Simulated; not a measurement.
**Co under a change: tensor shear ε_xy = −0.91 %**

Base system: Co in the hcp (Mg type) structure (space group P6_3/mmc, No. 194; a = 2.494 Å, c = 4.037 Å; ferromagnetic; relaxed with 0.1 eV smearing). Axes: x lies along a and z along c of the hexagonal cell.

The change: tensor shear ε_xy = −0.91 % (engineering shear γ = -0.0182); the atoms relax in the strained cell.

All numbers come from an electronic-structure code, PBE, PAW, cutoff 420 eV, scalar-relativistic without spin-orbit coupling, earlier PAW set. Γ-centred 26×26×14 mesh, Fermi–Dirac width 0.1 eV.

The volume per atom stays 10.87 Å³ and the space group becomes P2_1/m (No. 11) (base: P6_3/mmc (No. 194)). The shortest interatomic distance decreases by 0.5 pm, from 247.9 pm to 247.4 pm and the energy increases by 1.0 meV/atom. The pressure (mean of the normal stresses, compression positive) hardly moves (0.0 GPa against 0.1 GPa) and the band gap stays zero. The magnetic state remains ferromagnetic and the stress (xx, yy, zz, yz, xz, xy; compression positive) amounts to (0.0, 0.2, 0.0, 0.0, 0.0, 1.7) GPa.

Final structure:

```
Co
1.0
    2.49356    -0.02269     0.00000
   -1.26643     2.17083     0.00000
    0.00000     0.00000     4.03671
Co
2
Cartesian
 -0.00373   1.43998   3.02753
  1.23086   0.70816   1.00918
```

The magnetic state is the one reached from the starting moments; the real material's order can differ, and small cells can't hold many antiferromagnetic ones. No phonon test of stability was made.
